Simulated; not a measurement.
The parent structure is CsCl in the rock salt structure (space group Fm-3m, No. 225; a = 6.898 Å).

Method: PBEsol, no spin-orbit coupling.

One change was made to it. Results:

The band gap becomes zero (base: 4.89 eV); the lattice parameter a falls by 0.785 Å (6.898 Å → 6.113 Å).

Task: What was done to the base?
A) Cl → Br
B) Cs → La
C) Cl → N

Result: C, Cl → N. For comparison, the lattice parameter a in the other runs: Cs → La gives 5.740 Å; Cl → Br gives 7.195 Å.

The magnetic state is the one reached from the starting moments; the real material's order can differ, and small cells can't hold many antiferromagnetic ones. Stability against distortions was not tested. As relaxed here, CsN and LaCl are hypothetical phases, not in the database extracts checked. For CsBr in this form, whether it has been made was not checked. Spin-polarised in the final run: CsN; the other runs are not. This is not the structure that CsCl has at room temperature and ambient pressure. This is not the structure that CsBr has at room temperature and ambient pressure.
